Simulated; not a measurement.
A self-consistent single point of the (001) slab of Co (cut from a parent of space group no. 194; 4 atoms in the cell) with the unnamed code.

Computed with LDA (PW92), default PAW files made with PBE (plane waves; the unnamed code).

```
Co
1.0
    2.52255     0.00000     0.00000
   -1.26127     2.18459     0.00000
    0.00000     0.00000    20.13549
Co
4
Direct
  0.66667   0.33333   0.34764
  0.33333   0.66667   0.44922
  0.66667   0.33333   0.55078
  0.33333   0.66667   0.65236
```
Moments meant for the start (each program seeds them in its own way; μB, in the order of the atoms Co Co Co Co): 3.0 3.0 3.0 3.0.

Reference input (self-consistent single point, DFT, LDA (PW92), plane waves, default PAW files made with PBE): basis.ecutwfc = 420 eV; kpoints.mp_grid.grid = 14 14 1; hamiltonian.xc = lda; hamiltonian.pseudopotentials = {kind: paw} (the program's default PAW files); magnetization.spin_polarized = true; scf.occupations.method = fermi_dirac; scf.occupations.width = 0.1 eV. This run's input differs from it in these lines:

Unnamed-code input:
```diff
@@ -14,3 +14,3 @@
   mp_grid:
-    grid: [14, 14, 1]
+    grid: [13, 13, 1]
 hamiltonian:
```

Output (repeated stretches shortened):

```
SCF iter   1: F=—  HF=-20248.130481 eV  |F-HF|=—  |Δ(HF+E_count)|=         —  Δρ=1.06e-1 (↑1.06e-1 ↓5.10e-2)  dr2=6.86e0  dr2_m=5.81e0  M=7.450 μB ∫|m|=7.684 μB  β_m=0.30  ethr=3.10e-3  ⟨swp⟩=11.2  Hψ=10766  notcnv=0  defer=20
Mixer restart at iter 1: flushing history
all-band conjugate gradients solve this SCF's bands
preconditioner: auto → LDOS
spin=Collinear: LDOS preconditioning applied to the charge; magnetization (m = ρ↑ − ρ↓) channel mixes plain (no charge-response kernel on spin).
   [... lines left out ...]
iter 16 met the thresholds in force, and the SCF goes on: an eigenvalue changes by 1.01 meV, over its tolerance of 1.00 meV (output.eigenvalues, Limitations)
SCF iter  16: F=-20248.772230 eV  HF=-20248.772230 eV  |F-HF|=1.82e-11  |Δ(HF+E_count)|=  6.18e-11  Δρ=9.24e-8 (↑1.24e-8 ↓9.24e-8)  dr2=5.18e-11  dr2_m=2.26e-12  M=6.745 μB ∫|m|=7.209 μB  β_m=1.00  ethr=1.00e-12  ⟨swp⟩=1.0  Hψ=4204  notcnv=0  κ⁻¹=1.0e0(r=1)
SCF iter  17: F=-20248.772230 eV  HF=-20248.772230 eV  |F-HF|=1.82e-11  |Δ(HF+E_count)|=  1.82e-11  Δρ=3.77e-8 (↑1.27e-8 ↓3.77e-8)  dr2=4.47e-12  dr2_m=1.98e-13  M=6.745 μB ∫|m|=7.209 μB  ethr=1.00e-12  ⟨swp⟩=1.1  Hψ=4267  notcnv=0
SCF 1 converged in 17 iterations: F = -20248.772230 eV  dr2 = 4.47e-12
an eigenvalue changed by more than its tolerance at an iteration that met the thresholds in force, so the SCF went on 3 times, its first undamped step at …
Magnetization: 6.7453 μB (37.3727 up, 30.6273 down)
Absolute magnetization: 7.2098 μB (∫|ρ↑−ρ↓|, with the PAW one-centre terms)
Spin contamination: 0.1043 ħ² per cell (⟨S²⟩ above its minimum at these occupations)
Per-site moments (μB) at R_I (Å): [(1.7798977652633172, 1.0356901732232418), (1.6853025561854234, 1.035649579086765), (1.6853025561854231, 1.035649579086765), (1.7798977652633157, 1.0356901732232418)]
Free energy (F): -20248.772230 eV
Internal energy: -20248.628033 eV  (E = F + TS)
E sigma→0 (E₀):  -20248.700132 eV
   [... lines left out ...]
Fermi energy:    4.030403 eV
   [... lines left out ...]
  atom   4  Co    -0.00000000     0.00000000    -1.14752150
--- Stress (GPa, compression-positive) ---
      -12.004171       0.000000      -0.000000
        0.000000     -12.004171      -0.000000
       -0.000000      -0.000000      -8.896327
  P = ⅓ Tr σ = -10.9682 GPa (-109.682 kbar)
  The stress holds the Pulay correction. Without it, at fixed plane waves, as pw.x and ABINIT print it: P = -11.0825 GPa
```

The run converged in 17 iterations. 

The starting cell has typed, rounded lattice constants, without a prior relaxation at this level. The slab is cut from that crystal, and its faces are unrelaxed. Its lattice was rescaled by up to half a per cent. The magnetic order is the one reached from the typed start; others were not searched systematically. Forces in this geometry exceed 1 eV/Å.

These are the values that this program gave, and no reference: magnetic slabs can end in a higher state.

Cost on one core of a shared machine: roughly 30 s.
